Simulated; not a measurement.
Computed with PBE (plane waves to 420 eV, PAW).

Planar average of the electrostatic potential across the slab, in eV from the highest filled level, for the (113) surface of silicon, 1 pair of surface atoms bonded, Ge on one of 4 atoms of the third shell, no caps (bottom of the slab: built like the top, H on every dangling bond, free):

```csv
z (Å),V (eV)
4.08,4.67
4.37,4.67
4.67,4.67
4.96,4.67
5.25,4.67
5.54,4.67
5.83,4.67
6.12,4.67
6.42,4.67
6.71,4.66
7.00,4.63
7.29,4.58
7.58,4.43
7.87,4.08
8.17,3.08
8.46,1.89
8.75,1.43
9.04,-0.24
9.33,-3.59
9.62,-6.24
9.92,-6.49
10.21,-4.68
10.50,-3.20
10.79,-3.87
11.08,-5.80
11.37,-6.52
11.67,-5.21
11.96,-3.20
12.25,-2.74
12.54,-4.32
12.83,-6.20
13.12,-6.27
13.42,-4.47
13.71,-2.79
14.00,-3.11
14.29,-5.09
14.58,-6.45
14.87,-5.75
15.17,-3.68
15.46,-2.67
15.75,-3.71
16.04,-5.79
16.33,-6.51
16.62,-5.15
16.92,-3.16
17.21,-2.82
17.50,-4.41
17.79,-6.17
18.08,-6.09
18.37,-4.24
18.67,-2.62
18.96,-3.06
19.25,-4.95
19.54,-6.12
19.83,-5.37
20.12,-3.36
20.42,-2.29
20.71,-3.18
21.00,-5.53
21.29,-7.05
21.58,-6.81
21.87,-5.70
22.17,-4.94
22.46,-4.91
22.75,-4.78
23.04,-3.50
23.33,-1.37
23.62,1.08
23.92,3.03
24.21,4.05
24.50,4.55
24.79,4.79
25.08,4.90
25.37,4.95
25.67,4.98
25.96,4.99
26.25,4.99
26.54,5.00
26.83,5.00
27.12,5.00
27.42,5.00
```

Set-up: 40 atoms, 15.3 Å thick at the start with caps and adatoms; mesh 4x5x1; 0.025 eV smearing; dipole correction on; 4 atoms held, the rest relaxed; no symmetry held; no spin, no spin-orbit, no U. In PBE it lies 0.17 eV a 1x1 cell over the lowest computed structure of the same composition (1 pair of surface atoms bonded, Ge on one of 4 surface atoms, no caps).

### Question
The surface cell has an area of 49.62 Å². What dipole along the normal does the step between the two vacuum levels imply?

### Answer
the top vacuum level lies 0.32 eV above the bottom one; p = −ε₀ A ΔV (ε₀ = 0.005526 e/(V·Å)) gives -0.09 e·Å a cell.
